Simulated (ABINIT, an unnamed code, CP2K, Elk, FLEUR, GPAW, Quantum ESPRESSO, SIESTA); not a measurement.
# One structure in several programs: WS2 (P-6m2, 3 atoms in the cell)

Self-consistent single point of a single layer with vacuum along the third axis. The pressures are averages over the whole cell, vacuum included, so their size depends on the vacuum's thickness and they are not those of bulk WS2.

```yaml
crystal:
  lattice:
    - [3.15391, 0.00000, 0.00000]
    - [-1.57696, 2.73137, 0.00000]
    - [0.00000, 0.00000, 16.79294]
  atoms:
    - { symbol: W, position: [0.00000, 0.00000, 0.00000] }
    - { symbol: S, position: [0.33333, 0.66667, 0.90800] }
    - { symbol: S, position: [0.33333, 0.66667, 0.09200] }
```

All programs got the same cell, k-point mesh and kind of occupations (some realise fixed ones as a very narrow smearing) (in the unnamed code's words: kpoints.mp_grid.grid = 6 6 1; scf.occupations.method = fixed); potentials, basis and cutoffs are each program's usual ones.

```
code                                                                                                                                 model  pressure (GPa)  largest force (eV/Å)  gap on the mesh (eV)  k-points         cutoff
----------------  ------------------------------------------------------------------------------------------------------------------------  --------------  --------------------  --------------------  --------  -------------
unnamed                                                                                                LDA (PW92), PAW files made with PBE           -0.46                 0.115                 1.839         7        default
GPAW                                                                         LDA (Perdew-Wang 92), GPAW PAW datasets LDA (gpaw-data 1.0.1)           -0.65                 0.057                 1.837         7         550 eV
CP2K                                                  LDA (Pade form), GPW, DZVP-MOLOPT-SR-GTH basis, GTH-PADE potentials (GTH_POTENTIALS)           -2.12                 0.016                 1.816        20    grid 500 Ry
FLEUR                                                         LDA (Perdew-Zunger), all-electron FLAPW (FLEUR), scalar-relativistic valence               –                 0.165                 1.842         7  Kmax 4 1/bohr
Quantum ESPRESSO                                                    LDA (PW92), PseudoDojo standard norm-conserving (LDA) pseudopotentials           -0.58                 0.078                 1.837         7          70 Ry
SIESTA            LDA PW92, numerical atomic orbitals TZP, PseudoDojo LDA standard norm-conserving potentials (rewritten from UPF to PSML)           -0.43                 0.254                 1.772        22    grid 350 Ry
Elk                                                    LDA (PW92), all-electron FP-LAPW, Elk's shipped species files, default APW+lo basis               –                     –                 1.820        10        default
ABINIT                                                                                                  LDA (PW92), PAW (JTH v2.0 LDA PAW)           -0.51                 0.105                 1.842         7          42 Ry
```

A dash marks a value that a program does not give, or that is left out as unsure.

Gaps are read on the mesh.

The spread over the programs that give each value: pressure within 1.69 GPa; largest force within 0.238 eV/Å; gap on the mesh within 0.070 eV.

The starting cell comes from a database of computed structures (which also holds hypothetical and non-ambient phases and stackings), without a prior relaxation at this level. Its lattice was rescaled by a random factor within 2.5 % of one. On the unnamed code's run: Spin-orbit coupling is off.

Q: Why do the programs differ, and what cannot be compared?

A: Differences of this kind can come from the potentials, where these differ, and from what each basis and cutoff leave unconverged. The zero of total energies and Fermi levels follows the potentials and each program's conventions, so they are not compared here. CP2K and SIESTA use small atom-centred bases, whose incompleteness enters pressures, forces and empty levels differently from a plane-wave cutoff. FLEUR and Elk treat all electrons, but the usual bases taken here (sphere radii, linearisation, local orbitals, empty states) were not tested for convergence, so the values are no reference for the others. The unnamed code's pressure is given at a fixed set of plane waves, as the other plane-wave codes print theirs. The programs reduce the same mesh by symmetry to different extents, which changes the work and not the result. In the pressure, CP2K (by 1.58) lies more than 1 GPa from the median of the plane-wave programs. In the force vectors, CP2K (by 0.107) and SIESTA (by 0.162) lie more than 0.08 eV/Å from the median of the plane-wave programs.

The unnamed code is an electronic-structure program.

Keys are those of the unnamed code.
